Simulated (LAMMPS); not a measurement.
System: a melt made from C (diamond structure), 512 atoms, at 5200 K and 0 GPa, brought to that temperature within a few picoseconds.

All values are model results, not measurements: classical MD, pair style meam, file SiC.meam; code LAMMPS.

Question: Predict the first peak of g(r) and the self-diffusion coefficient of C (not corrected for cell size).

Answer: first peak of g(r): 1.86 Å, height 2.1; self-diffusion coefficient of C (not corrected for cell size): (2.43 ± 0.08) × 10^-4 cm²/s.

Caution: the potential MEAM SiC.meam is made for SiC, not for the elements, and its first peak lies at a far longer distance than the bonds of real liquid carbon. Caution: at ambient pressure real C sublimes or decomposes before or as it melts, so this liquid is the model's. Caution: a run this short can hold a crystal over, or a liquid under, the potential's own melting point, which these runs don't give.
